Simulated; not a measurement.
A structure of hcp Ti (0 0 1) on alpha cristobalite (1 0 1), one O vacancy in the substrate at each interface (film strained to the substrate, started from cuts of the bulks and a machine-learned relaxation) off equilibrium:

```yaml
crystal:
  lattice:
    - [8.73100, 0.00000, -0.05071]
    - [0.00000, 5.08305, -0.00581]
    - [-0.14636, -0.02785, 23.33716]
  atoms:
    - { symbol: Si, position: [0.90976, 0.70589, 0.06519] }
    - { symbol: Si, position: [0.49116, 0.21173, 0.06371] }
    - { symbol: Si, position: [0.46445, 0.30696, 0.19730] }
    - { symbol: Si, position: [0.26563, 0.75124, 0.02900] }
    - { symbol: O, position: [0.10405, 0.70170, 0.06565] }
    - { symbol: O, position: [0.52297, 0.30690, 0.13142] }
    - { symbol: O, position: [0.86560, 0.99210, 0.03174] }
    - { symbol: O, position: [0.37342, 0.94821, 0.07147] }
    - { symbol: O, position: [0.86867, 0.76014, 0.13355] }
    - { symbol: O, position: [0.36043, 0.44800, 0.04107] }
    - { symbol: O, position: [0.28376, 0.23415, 0.20006] }
    - { symbol: Si, position: [0.60281, 0.80395, 0.25735] }
    - { symbol: Si, position: [0.12125, 0.21081, 0.23248] }
    - { symbol: Si, position: [0.11949, 0.28873, 0.36882] }
    - { symbol: Si, position: [0.92449, 0.70950, 0.19980] }
    - { symbol: O, position: [0.77858, 0.72985, 0.24226] }
    - { symbol: O, position: [0.48650, 0.59662, 0.22641] }
    - { symbol: O, position: [0.14915, 0.26044, 0.30068] }
    - { symbol: O, position: [0.56506, 0.09910, 0.23512] }
    - { symbol: O, position: [0.05435, 0.91767, 0.22120] }
    - { symbol: O, position: [0.58118, 0.79939, 0.32627] }
    - { symbol: O, position: [0.99808, 0.41747, 0.20595] }
    - { symbol: O, position: [0.94075, 0.22429, 0.38078] }
    - { symbol: Si, position: [0.25600, 0.79079, 0.42924] }
    - { symbol: Si, position: [0.79981, 0.23093, 0.42569] }
    - { symbol: Si, position: [0.80205, 0.23214, 0.55582] }
    - { symbol: Si, position: [0.60289, 0.73316, 0.39394] }
    - { symbol: O, position: [0.43810, 0.73244, 0.42502] }
    - { symbol: O, position: [0.15943, 0.58816, 0.38842] }
    - { symbol: O, position: [0.86505, 0.30043, 0.49008] }
    - { symbol: O, position: [0.22723, 0.08720, 0.40520] }
    - { symbol: O, position: [0.71689, 0.94444, 0.42458] }
    - { symbol: O, position: [0.20010, 0.75983, 0.49526] }
    - { symbol: O, position: [0.67584, 0.44289, 0.40184] }
    - { symbol: O, position: [0.61000, 0.24850, 0.54085] }
    - { symbol: Si, position: [0.46782, 0.18826, 0.58450] }
    - { symbol: Si, position: [0.25199, 0.69281, 0.56231] }
    - { symbol: O, position: [0.83001, 0.51041, 0.59666] }
    - { symbol: O, position: [0.42189, 0.86968, 0.56795] }
    - { symbol: O, position: [0.32040, 0.37275, 0.55887] }
    - { symbol: Ti, position: [0.65312, 0.32857, 0.66393] }
    - { symbol: Ti, position: [0.28954, 0.35695, 0.66197] }
    - { symbol: Ti, position: [0.47672, 0.81192, 0.66148] }
    - { symbol: Ti, position: [0.97595, 0.34132, 0.65607] }
    - { symbol: Ti, position: [0.13488, 0.85097, 0.65489] }
    - { symbol: Ti, position: [0.80989, 0.82752, 0.64812] }
    - { symbol: Ti, position: [0.48451, 0.49775, 0.75885] }
    - { symbol: Ti, position: [0.14215, 0.50842, 0.75767] }
    - { symbol: Ti, position: [0.31566, 0.99936, 0.75628] }
    - { symbol: Ti, position: [0.81414, 0.50969, 0.76095] }
    - { symbol: Ti, position: [0.97551, 0.00898, 0.75353] }
    - { symbol: Ti, position: [0.65278, 0.99591, 0.75983] }
    - { symbol: Ti, position: [0.65240, 0.31186, 0.86983] }
    - { symbol: Ti, position: [0.32507, 0.34242, 0.85365] }
    - { symbol: Ti, position: [0.50005, 0.81545, 0.86099] }
    - { symbol: Ti, position: [0.97813, 0.32753, 0.85937] }
    - { symbol: Ti, position: [0.15342, 0.85252, 0.85708] }
    - { symbol: Ti, position: [0.82660, 0.82606, 0.86861] }
    - { symbol: Ti, position: [0.50370, 0.52240, 0.96524] }
    - { symbol: Ti, position: [0.15304, 0.49799, 0.94506] }
    - { symbol: Ti, position: [0.35171, 0.03899, 0.94874] }
    - { symbol: Ti, position: [0.83089, 0.49281, 0.96696] }
    - { symbol: Ti, position: [0.01031, 0.99786, 0.96371] }
    - { symbol: Ti, position: [0.67195, 0.01200, 0.98342] }
```

Method: PBE (plane waves to 420 eV, PAW). No spin–orbit coupling; the runs are not spin-polarised. Its k-point mesh 3×5×1, Fermi–Dirac width 0.05 eV.

Task: What forces act on the atoms (eV/Å, in the order given), and what is the pressure?

Result: 
| atom | Fx | Fy | Fz |
|---|---|---|---|
| Si1 | 0.314 | -0.581 | 0.943 |
| Si2 | -1.159 | 0.105 | 1.313 |
| Si3 | -0.097 | -0.041 | 0.618 |
| Si4 | 0.563 | -0.052 | 3.166 |
| O5 | 0.400 | 0.251 | -0.354 |
| O6 | 0.293 | -0.224 | -0.921 |
| O7 | -0.190 | 0.898 | -0.968 |
| O8 | -0.010 | 0.242 | -0.436 |
| O9 | -0.017 | -0.205 | -0.411 |
| O10 | 0.119 | 0.457 | -1.174 |
| O11 | -0.007 | 0.015 | -0.212 |
| Si12 | 0.065 | -0.009 | 0.023 |
| Si13 | -0.013 | -0.008 | 0.164 |
| Si14 | -0.038 | 0.008 | -0.003 |
| Si15 | 0.087 | 0.003 | 0.385 |
| O16 | 0.154 | -0.017 | -0.128 |
| O17 | -0.021 | -0.067 | -0.193 |
| O18 | 0.051 | -0.032 | -0.047 |
| O19 | -0.035 | 0.079 | -0.136 |
| O20 | -0.031 | -0.065 | -0.109 |
| O21 | -0.033 | -0.031 | 0.007 |
| O22 | -0.079 | 0.043 | -0.163 |
| O23 | -0.098 | 0.016 | 0.146 |
| Si24 | 0.117 | -0.064 | -0.504 |
| Si25 | -0.225 | -0.064 | -0.662 |
| Si26 | -0.589 | 0.125 | -0.668 |
| Si27 | 0.019 | -0.020 | -0.173 |
| O28 | -0.014 | 0.008 | 0.167 |
| O29 | 0.006 | 0.034 | 0.050 |
| O30 | 0.140 | -0.391 | 0.806 |
| O31 | 0.027 | -0.059 | 0.176 |
| O32 | 0.129 | 0.071 | 0.260 |
| O33 | -0.185 | -0.103 | 0.529 |
| O34 | 0.093 | -0.057 | 0.148 |
| O35 | 0.987 | 0.128 | 0.227 |
| Si36 | -0.317 | -0.126 | -2.025 |
| Si37 | 0.847 | -0.728 | -1.324 |
| O38 | -0.244 | 0.326 | 0.542 |
| O39 | 0.031 | -0.028 | 0.758 |
| O40 | -0.132 | 0.002 | 0.652 |
| Ti41 | -0.231 | -0.082 | 0.880 |
| Ti42 | 0.391 | 0.318 | -0.135 |
| Ti43 | 0.169 | 0.434 | -0.374 |
| Ti44 | -0.637 | 0.108 | -0.093 |
| Ti45 | -0.237 | -0.089 | 1.256 |
| Ti46 | 0.208 | 0.134 | -0.232 |
| Ti47 | -0.004 | -0.236 | 0.066 |
| Ti48 | -0.186 | 0.141 | -0.059 |
| Ti49 | 0.038 | -0.075 | -0.239 |
| Ti50 | 0.000 | 0.245 | -0.213 |
| Ti51 | 0.032 | 0.007 | 0.102 |
| Ti52 | 0.112 | 0.072 | 0.018 |
| Ti53 | -0.040 | -0.134 | -0.085 |
| Ti54 | 0.192 | 0.140 | 0.440 |
| Ti55 | 0.053 | 0.194 | 0.055 |
| Ti56 | 0.007 | -0.245 | -0.053 |
| Ti57 | -0.010 | 0.050 | 0.083 |
| Ti58 | -0.175 | 0.044 | 0.097 |
| Ti59 | -0.006 | -0.300 | 0.257 |
| Ti60 | 0.117 | 0.187 | -0.356 |
| Ti61 | -0.430 | -0.378 | -0.703 |
| Ti62 | -0.368 | -0.587 | -0.381 |
| Ti63 | -0.297 | 0.076 | -0.068 |
| Ti64 | 0.395 | 0.142 | -0.733 |

Pressure: -0.54 GPa.
